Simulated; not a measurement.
Neutral vacancies and substitutions in the top plane and in the middle of a thin slab of the 1x1 (111) surface of fcc Ni, ferromagnetic, one in a 3x3 cell. Formation energies count from the elements' reference phases (gases for N, O, F, Cl, S8 for S). A negative difference means that the defect prefers the surface.

The numbers are results of PBE (plane waves to 420 eV, PAW), not measurements.

| defect | at the surface (eV) | in the middle (eV) | surface − middle (eV) |
|---|---|---|---|
| Ag on Ni | 0.09 | 1.29 | -1.20 |
| Al on Ni | -1.68 | -1.58 | -0.10 |
| Cu on Ni | -0.08 | 0.19 | -0.27 |
| Mn on Ni | -0.33 | -0.43 | 0.10 |
| Mo on Ni | (withheld) | -0.15 | (withheld) |
| Pt on Ni | -0.59 | -0.02 | -0.57 |
| Ru on Ni | 0.54 | 0.49 | 0.05 |
| Sn on Ni | (withheld) | 0.08 | (withheld) |
| Ta on Ni | -0.70 | -1.13 | 0.43 |
| Ti on Ni | (withheld) | -1.67 | (withheld) |
| W on Ni | (withheld) | -0.30 | (withheld) |
| Ni vacancy | 1.16 | 1.36 | -0.20 |

Task: Some entries are withheld; supply them.

Result: 
- Mo on Ni, at the surface (eV): 0.36
- Mo on Ni, surface − middle (eV): 0.51
- Sn on Ni, at the surface (eV): -1.59
- Sn on Ni, surface − middle (eV): -1.67
- Ti on Ni, at the surface (eV): -1.35
- Ti on Ni, surface − middle (eV): 0.31
- W on Ni, at the surface (eV): 0.37
- W on Ni, surface − middle (eV): 0.67
